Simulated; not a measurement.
Start of a relaxation of Bi2Te3 on Bi2Te3:

```yaml
crystal:
  lattice:
    - [4.35602, 0.00000, 0.00000]
    - [-2.17801, 3.77243, 0.00000]
    - [0.00000, 0.00000, 35.90000]
  atoms:
    - { symbol: Te, position: [0.33333, 0.66667, 0.25070] }
    - { symbol: Bi, position: [0.66667, 0.33333, 0.29805] }
    - { symbol: Te, position: [0.00000, 0.00000, 0.35376] }
    - { symbol: Bi, position: [0.33333, 0.66667, 0.40947] }
    - { symbol: Te, position: [0.66667, 0.33333, 0.45682] }
    - { symbol: Te, position: [0.33333, 0.66667, 0.54318] }
    - { symbol: Bi, position: [0.66667, 0.33333, 0.59053] }
    - { symbol: Te, position: [0.00000, 0.00000, 0.64624] }
    - { symbol: Bi, position: [0.33333, 0.66667, 0.70195] }
    - { symbol: Te, position: [0.66667, 0.33333, 0.74930] }
```

All values below come from PBE (plane waves to 420 eV, PAW). Scalar-relativistic, without spin–orbit coupling. Its k-point mesh 9×9×1, Fermi–Dirac width 0.01 eV. A dipole correction is on.

Without a dispersion term the force test is met over a range of spacings. Held fixed: the whole cell; free forces relaxed under 0.012 eV/Å.

Problem. What does it relax into, and how much energy is released?

Solution. The energy falls by 0.148 eV, and the end has space group P-3m1, which the start had and the run cannot lower; the largest move of an atom within the cell is 0.536 Å (Te10).

```yaml
crystal:
  lattice:
    - [4.35602, 0.00000, 0.00000]
    - [-2.17801, 3.77243, 0.00000]
    - [0.00000, 0.00000, 35.90000]
  atoms:
    - { symbol: Te, position: [0.33333, 0.66667, 0.23576] }
    - { symbol: Bi, position: [0.66667, 0.33333, 0.28460] }
    - { symbol: Te, position: [0.00000, 0.00000, 0.34298] }
    - { symbol: Bi, position: [0.33333, 0.66667, 0.40132] }
    - { symbol: Te, position: [0.66667, 0.33333, 0.45031] }
    - { symbol: Te, position: [0.33333, 0.66667, 0.54969] }
    - { symbol: Bi, position: [0.66667, 0.33333, 0.59868] }
    - { symbol: Te, position: [0.00000, 0.00000, 0.65702] }
    - { symbol: Bi, position: [0.33333, 0.66667, 0.71540] }
    - { symbol: Te, position: [0.66667, 0.33333, 0.76424] }
```
